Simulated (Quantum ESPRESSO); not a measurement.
# Short convergence ladders for Cs (Im-3m, 1 atom in the cell)

```yaml
crystal:
  lattice:
    - [-3.03475, 3.03475, 3.03475]
    - [3.03475, -3.03475, 3.03475]
    - [3.03475, 3.03475, -3.03475]
  atoms:
    - { symbol: Cs, position: [0.00000, 0.00000, 0.00000] }
```

Base method: PBEsol, PseudoDojo standard norm-conserving (PBESOL) pseudopotentials (plane waves; Quantum ESPRESSO).

Base settings: ecutwfc = 50 Ry; occupations = smearing; smearing = gauss; degauss = 0.0073499 Ry; potentials = {Cs: Cs.upf}; K_POINTS = automatic 5 5 5 0 0 0; conv_thr = 1e-08 Ry; mixing_beta = 0.7.

The count of work is k-points × plane waves × bands × iterations; it is no time. 

**The cutoff for other potential files**

Level: DFT, PBEsol, plane waves, PSlibrary ultrasoft (PBE) pseudopotentials.

In this ladder: pseudopotentials = {Cs: Cs.pbe-spn-rrkjus_psl.1.0.0.UPF}; input_dft = pbesol. Moved along: ecutrho.

The mesh stays at the base's, so the ladder's end is converged at best in this setting alone.

Only quantities that move along the ladder and can be compared are tabulated.

| ecutwfc | free energy less the last step's (meV/atom) | count of work / last |
|---|---|---|
| 18 Ry | 10.91 | 0.089 |
| 22 Ry | 9.29 | 0.14 |
| 28 Ry | 3.35 | 0.21 |
| 34 Ry | 2.04 | 0.23 |
| 40 Ry | 1.61 | 0.41 |
| 48 Ry | 0.49 | 0.46 |
| 60 Ry | 0.28 | 0.75 |
| 80 Ry | 0.00 | 1.0 |

Coarsest ecutwfc that holds the free energy within 5 meV/atom of the last step, with all finer ones: 28 Ry, at 0.21 of the last step's count of work; the step before is off by 9.3 meV/atom.

**The cutoff for other potential files**

Level: DFT, PBEsol, plane waves, GBRV 1.5 ultrasoft (PBESOL) pseudopotentials.

In this ladder: pseudopotentials = {Cs: cs_pbesol_v1.uspp.F.UPF}. Moved along: ecutrho.

The mesh stays at the base's, so the ladder's end is converged at best in this setting alone.

Only quantities that move along the ladder and can be compared are tabulated.

```tsv
ecutwfc	free energy less the last step's (meV/atom)	count of work / last
18 Ry	8.06	0.13
22 Ry	6.59	0.17
28 Ry	3.01	0.21
34 Ry	1.25	0.33
40 Ry	0.88	0.35
48 Ry	0.45	0.46
60 Ry	0.18	0.65
80 Ry	0.00	1.0
```

Coarsest ecutwfc that holds the free energy within 1 meV/atom of the last step, with all finer ones: 40 Ry, at 0.35 of the last step's count of work; the step before is off by 1.2 meV/atom.

**The relaxed cell against the cutoff**

In this ladder: calculation = vc-relax; tprnfor = default; tstress = default.

The mesh stays at the base's, so the ladder's end is converged at best in this setting alone.

Only quantities that move along the ladder and can be compared are tabulated.

```csv
ecutwfc,relaxed volume (Å³/atom),relaxation steps
25 Ry,91.394,8
30 Ry,102.140,9
35 Ry,108.518,14
42 Ry,109.665,8
50 Ry,109.597,9
60 Ry,109.723,8
75 Ry,110.246,9
100 Ry,110.362,8
```

Cs is very soft, so the small pressure that the relaxation's default threshold lets remain can shift the volume by more than the differences among the steps from 42 Ry up. These steps don't tell which of those cutoffs is converged; the large shrinkage at 25 and 30 Ry is the cutoff's doing.

At the lowest cutoff the cell relaxes to a volume 17 % smaller than at the highest.

On the base run: the starting cell has typed, rounded lattice constants, without a prior relaxation at this level. Its lattice was rescaled by up to half a per cent.
